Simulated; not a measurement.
A Si/Ge (001) superlattice with diamond-type stacking, its in-plane lattice compressed by 3.0% relative to bulk Si:

```
CELL_PARAMETERS angstrom
      3.75297     0.00000     0.00000
      0.00000     3.75297     0.00000
      0.00000     0.00000    34.97127
ATOMIC_POSITIONS crystal
  Si 0.00000 0.00000 0.00000
  Si 0.50000 0.00000 0.03991
  Si 0.50000 0.50000 0.07981
  Si 0.00000 0.50000 0.11972
  Si 0.00000 0.00000 0.15962
  Si 0.50000 0.00000 0.19953
  Si 0.50000 0.50000 0.23943
  Si 0.00000 0.50000 0.27934
  Si 0.00000 0.00000 0.31924
  Si 0.50000 0.00000 0.35915
  Si 0.50000 0.50000 0.39905
  Si 0.00000 0.50000 0.43896
  Ge 0.00000 0.00000 0.48063
  Ge 0.50000 0.00000 0.52405
  Ge 0.50000 0.50000 0.56748
  Ge 0.00000 0.50000 0.61091
  Ge 0.00000 0.00000 0.65434
  Ge 0.50000 0.00000 0.69777
  Ge 0.50000 0.50000 0.74119
  Ge 0.00000 0.50000 0.78462
  Ge 0.00000 0.00000 0.82805
  Ge 0.50000 0.00000 0.87148
  Ge 0.50000 0.50000 0.91491
  Ge 0.00000 0.50000 0.95833
```

Computed with PBE (plane waves to 420 eV, PAW). No spin–orbit coupling. Its k-point mesh 8×8×1, Fermi–Dirac width 0.01 eV.

**Question.** What forces act on the atoms (eV/Å, in the order given), and what is the pressure?

**Answer.** 
```tsv
atom	Fx	Fy	Fz
Si1	0.000	0.000	-0.010
Si2	0.000	0.000	-0.060
Si3	0.000	0.000	0.004
Si4	0.000	0.000	0.004
Si5	0.000	0.000	0.001
Si6	0.000	0.000	0.000
Si7	0.000	0.000	0.000
Si8	0.000	0.000	-0.001
Si9	0.000	0.000	-0.004
Si10	0.000	0.000	-0.004
Si11	0.000	0.000	0.060
Si12	0.000	0.000	0.010
Ge13	0.000	0.000	-0.070
Ge14	0.000	0.000	0.034
Ge15	0.000	0.000	-0.023
Ge16	0.000	0.000	-0.010
Ge17	0.000	0.000	-0.004
Ge18	0.000	0.000	0.004
Ge19	0.000	0.000	-0.004
Ge20	0.000	0.000	0.004
Ge21	0.000	0.000	0.010
Ge22	0.000	0.000	0.023
Ge23	0.000	0.000	-0.034
Ge24	0.000	0.000	0.070
```

Pressure: 5.99 GPa.
